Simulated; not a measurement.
A 65-atom cell of O interstitial in zinc-blende GaP, charge −2, off equilibrium (a step of a relaxation). Computed with PBE, PAW (plane waves to 420 eV). 2×2×2 shifted k-points, no spin polarisation. The relaxation began from host sites, with small random moves. Other starts of this defect can end lower.

```
65
Lattice="11.015 0.000 0.000 0.000 0.000 -11.015 0.000 11.015 0.000" Properties=species:S:1:pos:R:3 pbc="T T T"
Ga     0.001    -0.009    -0.002
Ga    -0.001     2.725    -2.768
Ga     2.796     2.701     0.034
Ga     2.768     0.058    -2.761
P      1.421     4.094    -1.399
P      1.257     1.295    -4.183
P      4.111     1.376    -1.365
P      4.231     4.322    -4.232
Ga     0.022     5.476    -0.047
Ga    -0.020     8.265    -2.737
Ga     2.732     8.268     0.018
Ga     2.787     5.510    -2.782
P      1.361     9.624    -1.380
P      1.360     6.896    -4.121
P      4.123     6.899    -1.362
P      4.117     9.646    -4.132
Ga    -0.112     0.002    -5.533
Ga     0.004     2.766    -8.237
Ga     2.802     2.737    -5.316
Ga     2.736     0.003    -8.223
P      1.402     4.097    -6.835
P      1.359     1.374    -9.611
P      4.114     1.396    -6.843
P      4.129     4.139    -9.616
Ga     0.006     5.496    -5.508
Ga    -0.005     8.253    -8.272
Ga     2.731     8.284    -5.502
Ga     2.735     5.492    -8.241
P      1.326     9.645    -6.873
P      1.362     6.858    -9.643
P      4.097     6.943    -6.926
P      4.099     9.618    -9.589
Ga     5.400     0.071     0.067
Ga     5.387     2.740    -2.812
Ga     8.232     2.769     0.008
Ga     8.212     0.011    -2.732
P      6.860     4.122    -1.396
P      6.862     1.392    -4.134
P      9.618     1.381    -1.362
P      9.625     4.137    -4.120
Ga     5.513     5.500    -0.006
Ga     5.503     8.297    -2.732
Ga     8.244     8.274    -0.018
Ga     8.237     5.506    -2.736
P      6.839     9.678    -1.323
P      6.894     6.929    -4.121
P      9.628     6.877    -1.376
P      9.596     9.640    -4.111
Ga     5.503     0.000    -5.507
Ga     5.507     2.767    -8.229
Ga     8.231     2.772    -5.500
Ga     8.247     0.017    -8.269
P      6.886     4.180    -6.885
P      6.886     1.391    -9.604
P      9.589     1.401    -6.903
P      9.653     4.131    -9.649
Ga     5.525     5.655    -5.581
Ga     5.493     8.274    -8.273
Ga     8.258     8.275    -5.503
Ga     8.274     5.512    -8.281
P      6.881     9.640    -6.891
P      6.880     6.893    -9.640
P      9.635     6.885    -6.879
P      9.624     9.639    -9.637
O      3.481     2.146    -3.016
```

Question: Which atoms (counted from 1) feel the largest forces, and how much energy is released by the end of this relaxation?

Answer: 
```
atom     Fx     Fy     Fz  size (eV/Å)
----  -----  -----  -----  -----------
O65   -0.14   0.02  -0.62         0.64
P7     0.15  -0.24   0.55         0.61
Ga34   0.13   0.11  -0.10         0.20
P8    -0.10  -0.06   0.08         0.14
P6     0.06   0.08   0.08         0.13
```
Relaxation lowers the energy by 1.71 eV.
